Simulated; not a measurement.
## ZrSiO4 (I4₁/amd, No. 141): high-frequency dielectric constant by level of theory

No measured value is used here.

```tsv
level (code)	value	cell (Å³/atom)
LDA	4.16	10.65
PBE	4.17	11.19
PBEsol	4.19	10.90
r²SCAN	___	10.95
```

Fill in the missing entries.


- r²SCAN, value: 3.88

For crystals that are not cubic the mean over three axes is given.  Each level is taken at its own relaxed cell. Cutoffs and k meshes differ between the levels. The program's density-functional and Hartree–Fock values are scalar-relativistic unless marked +SOC, with PAW data made under PBE.
